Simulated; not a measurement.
Results of r²SCAN-D4 (plane waves, PAW) for LaCl₃ (P6₃/m, No. 176; cell taken from a computed entry).

Run with plane-wave cutoff 500 eV, 6×6×10 k mesh (along the axes of the cell as run), gaussian smearing 0.02 eV, scalar-relativistic PAW data made under PBE.

Cell (relaxed at this level):

```xyz
8
Lattice="7.4902 0.0000 0.0000 -3.7451 6.4867 0.0000 0.0000 0.0000 4.3796" Properties=species:S:1:pos:R:3 pbc="T T T"
La     3.7451     2.1622     3.2847
La     0.0000     4.3245     1.0949
Cl     1.9724     4.5290     3.2847
Cl     1.7727     1.9577     1.0949
Cl     4.5542     3.9726     1.0949
Cl    -0.8091     2.5141     3.2847
Cl    -1.1633     5.9303     3.2847
Cl     4.9084     0.5564     1.0949
```

Problem. Estimate the band gap that the calculation returns.

Solution. 
* **band gap**: 4.39 eV (on the SCF k mesh)

Note: the relaxation could not lower the start's symmetry, so the cell can be a saddle point above a distorted one.

Spin–orbit coupling is not included.

The computed numbers hold no vibrational or temperature effects.
